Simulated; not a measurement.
## Sc2Si (model structure, started from the Ca2N type, R-3m, No. 166, 3 atoms in the cell): cohesive energy by level of theory

No measured value is used here.

Task: Put these levels in order of the cohesive energy that they give for Sc2Si (model structure, started from the Ca2N type, R-3m, No. 166, 3 atoms in the cell), smallest first: LDA, PBE-D3(BJ), r²SCAN, r²SCAN+rVV10.

Result: r²SCAN (4.54 eV/atom), r²SCAN+rVV10 (4.71 eV/atom), PBE-D3(BJ) (4.91 eV/atom), LDA (5.31 eV/atom)

Unless a cell is named, each level is at its own relaxed cell (LDA 20.49, PBE-D3(BJ) 20.94, r²SCAN 23.49, r²SCAN+rVV10 23.23 Å³/atom). The relaxations ended in two distinct shapes: with LDA and PBE-D3(BJ) the cell is much narrower in the plane and longer along c than with r²SCAN and r²SCAN+rVV10. The differences between these two pairs therefore mix the effect of the functional with that of the structure, and other minima were not compared at each level.

Free atoms are spin-polarised, in the lowest state found; at levels without +SOC their spin–orbit coupling is left out.  Each level is taken at its own relaxed cell. Cutoffs differ between the levels. The program's density-functional and Hartree–Fock values are scalar-relativistic unless marked +SOC, with PAW data made under PBE.

A model structure was made by putting elements into a prototype or built by hand; it is no filed structure, need not be a known phase, and can be a saddle point held by its symmetry.
